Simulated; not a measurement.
The structure below was relaxed with PBE (plane waves to 420 eV, PAW, no spin-orbit coupling).

Space group F-43m (No. 216); a = b = c = 6.275 Å, α = β = γ = 90.00°

```
atom  site  symmetry       x       y       z
----  ----  --------  ------  ------  ------
Te      4c      -43m  0.2500  0.2500  0.2500
Au      4a      -43m  0.0000  0.0000  0.0000
```

### Question
Write out a cell with all atoms.

### Answer
```cif
data_Au4Te4
_chemical_formula_sum 'Te4 Au4'
_space_group_name_H-M_alt 'P 1'
_space_group_IT_number 1
_cell_length_a 6.27521
_cell_length_b 6.27521
_cell_length_c 6.27521
_cell_angle_alpha 90.000
_cell_angle_beta 90.000
_cell_angle_gamma 90.000
loop_
_space_group_symop_operation_xyz
  'x, y, z'
loop_
_atom_site_label
_atom_site_type_symbol
_atom_site_fract_x
_atom_site_fract_y
_atom_site_fract_z
_atom_site_occupancy
Te1 Te 0.25000 0.25000 0.25000 1
Au1 Au 0.00000 0.00000 0.00000 1
Te2 Te 0.25000 0.75000 0.75000 1
Au2 Au 0.00000 0.50000 0.50000 1
Te3 Te 0.75000 0.25000 0.75000 1
Au3 Au 0.50000 0.00000 0.50000 1
Te4 Te 0.75000 0.75000 0.25000 1
Au4 Au 0.50000 0.50000 0.00000 1
```
This is the conventional cell.

A substituted structure can be a hypothetical phase: it was relaxed in the symmetry of its start and not tested for stability. Run without spin polarisation: AuTe (odd electron count).

The program is a first-principles code.
